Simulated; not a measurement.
Consider ZrO$_{2}$ in the fluorite structure (space group Fm-3m, No. 225).

```cif
data_O8Zr4
_chemical_formula_sum 'Zr4 O8'
_space_group_name_H-M_alt 'Fm-3m'
_space_group_IT_number 225
_space_group_name_Hall '-F 4 2 3'
_cell_length_a 5.06407
_cell_length_b 5.06407
_cell_length_c 5.06407
_cell_angle_alpha 90.000
_cell_angle_beta 90.000
_cell_angle_gamma 90.000
loop_
_atom_site_label
_atom_site_type_symbol
_atom_site_symmetry_multiplicity
_atom_site_Wyckoff_symbol
_atom_site_fract_x
_atom_site_fract_y
_atom_site_fract_z
_atom_site_occupancy
Zr1 Zr 4 a 0.00000 0.00000 0.00000 1
O1 O 8 c 0.25000 0.25000 0.25000 1
```
(The calculation used a cell of 3 atoms; values per cell refer to that cell.)

The other end (x = 1) is HfO2 in the fluorite structure (space group Fm-3m, No. 225): 10.69 Å³/atom, gap 3.69 eV; this end may not be an ambient phase.

All numbers come from plane-wave PAW DFT at the PBEsol level (unnamed code 420 eV), no SOC.

Base values:

```
Quantity           Result
---------------  --------
Volume per atom  10.82 Å³
```

Perturbation: a fraction x = 0.25 of the Zr sites is given to Hf, ordered in a cell of 12 atoms (starting symmetry Cmmm) and fully relaxed.

Starting cell:

```xyz
12
Lattice="0.0000 -2.5295 -2.5295 -5.0590 2.5295 -2.5295 5.0590 2.5295 -2.5295" Properties=species:S:1:pos:R:3 pbc="T T T"
Zr     0.0000     0.0000     0.0000
Zr     2.5295     0.0000    -2.5295
Hf     2.5295     2.5295    -5.0590
Zr     0.0000     2.5295    -2.5295
O     -3.7943     1.2648    -3.7943
O     -1.2648     1.2648    -6.3238
O     -1.2648    -1.2648    -3.7943
O      1.2648     1.2648    -3.7943
O     -1.2648     1.2648    -3.7943
O      1.2648     1.2648    -6.3238
O      1.2648    -1.2648    -3.7943
O      3.7943     1.2648    -3.7943
```

Predict the new gap character and volume per atom.

The gap character (in this cell's own zone, which can be folded) amounts to indirect, T → Γ; the volume per atom decreases by 0.03 Å³, from 10.82 Å³ to 10.79 Å³.

These are small ordered cells, not random alloys; other orderings at the same x differ. Spin-orbit coupling, missing from the scalar runs, can matter with Hf. Whether these cells are dynamically stable was not tested. This is not the structure that ZrO2 has at room temperature and ambient pressure. This is not the structure that HfO2 has at room temperature and ambient pressure. k-point labels follow each cell's own Brillouin zone.
